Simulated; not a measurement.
Response to strain in GaAs

Take GaAs in the zinc blende structure (space group F-43m, No. 216; a = 5.7456 Å) as the base. Axes: x, y, z lie along the cube axes.

Strains are applied to the cell and any free atomic positions relax; under biaxial strain the out-of-plane vector relaxes too.

All numbers come from an electronic-structure code, PBE, PAW, cutoff 420 eV, no spin-orbit coupling. PBE gives unstrained GaAs a gap of only 0.16 eV, far below the measured one, and tension narrows it further. The indirect gaps under tension therefore belong to this level of theory; real GaAs is expected to stay direct at these strains.

Notes on the quantities. in-plane stress: mean in-plane stress (compression positive).

| case | gap character | volume per atom | in-plane stress |
|---|---|---|---|
| base | direct at Γ | 23.71 Å³ | – |
| biaxial strain −2.50 %, plane normal [111], relaxed out of plane | direct at Γ | 22.78 Å³ | +4.0 GPa |
| biaxial strain −1.67 %, plane normal [111], relaxed out of plane | direct at Γ | 23.09 Å³ | +2.6 GPa |
| biaxial strain −1.25 %, plane normal [111], relaxed out of plane | direct at Γ | 23.24 Å³ | +1.9 GPa |
| biaxial strain −0.83 %, plane normal [111], relaxed out of plane | direct at Γ | 23.40 Å³ | +1.2 GPa |
| biaxial strain −0.42 %, plane normal [111], relaxed out of plane | direct at Γ | 23.55 Å³ | +0.6 GPa |
| biaxial strain +0.83 %, plane normal [111], relaxed out of plane | direct at Γ | ___ | ___ |
| biaxial strain +1.67 %, plane normal [111], relaxed out of plane | indirect, Γ–S₀ (7 % along) → Γ | 24.34 Å³ | -2.2 GPa |
| biaxial strain +2.08 %, plane normal [111], relaxed out of plane | indirect, Γ–S₀ (7 % along) → Γ | 24.50 Å³ | -2.7 GPa |
| biaxial strain +2.50 %, plane normal [111], relaxed out of plane | indirect, Γ–S₀ (7 % along) → Γ | 24.66 Å³ | -3.2 GPa |

Complete the table.


- biaxial strain +0.83 %, plane normal [111], relaxed out of plane, volume per atom: 24.02 Å³
- biaxial strain +0.83 %, plane normal [111], relaxed out of plane, in-plane stress: -1.1 GPa

Stability against distortions was not tested. k-point labels follow each cell's own Brillouin zone.
